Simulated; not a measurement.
Worked calculations on one periodic cell of amorphous Si30N41La: Si30N41La, 72 atoms, volume 822.5 Å³, made by a melt-quench on the CHGNet potential and relaxed with DFT. N atoms were pushed apart under 1.9 Å during the dynamics, to hinder bonds among them. It is a model cell: composition and starting density were chosen by hand, and all elements were melted together. Cycles of charging were run to anneal it. Calculation: PBE, scalar-relativistic without spin-orbit coupling (plane waves to 420 eV, PAW). Sampling: a 2×2×2 Γ-centred mesh; Fermi-Dirac width 0.02 eV; no spin polarisation. Its volume was relaxed, its shape was held as a cube, and it stands at a mean pressure of 0.1 GPa with stress components up to 5.8 GPa; the relaxation ran on the zone centre alone. Its density went from a set 3.14 to 3.14 g/cm³. The cell is small and was quenched far faster than a real film, so it is one sample of the glass.

Count formal charges (Si +4, N -3, La +3). What does the count lead one to expect at the Fermi level, and what does the calculation give?

30 × (+4) + 41 × (-3) + 1 × (+3) = 0. The charges balance, so the anion-derived valence states can be full and a gap can open. On this mesh the highest filled and lowest empty level lie 2.05 eV apart, the PBE gap of this cell, with a localised state at one edge or both.

Four energies for a hole at PBE on the zone centre alone (charged cells in a uniform background, spin-polarised): neutral at the neutral geometry -41119.346 eV; charged at the neutral geometry -41126.915 eV; charged and relaxed -41127.066 eV; neutral at the charged geometry -41119.059 eV.

Find the two relaxation energies and their sum, the reorganisation energy.

On charging: -41126.915 − (-41127.066) = 0.151 eV. On discharging: -41119.059 − (-41119.346) = 0.287 eV. The sum is 0.438 eV. The carrier's level spreads over 7 of the 72 atoms' worth, so it counts as partly localised, most on one N atom with neighbours Si 1.74 Å, Si 1.77 Å, Si 1.79 Å (neutral geometry). The values are uncorrected: the image energy of a point charge in this cell, 2.84 × 14.40 / (2 × 9.4) = 2.2 eV before screening, is screened by electrons alone at the fixed geometry and by ions too after relaxing, and the carrier can be spread before it relaxes, so each term can be off by up to that value times 1/ε∞, some tenths of an eV. PBE's self-interaction favours spread-out carriers, so a hybrid can localise more.
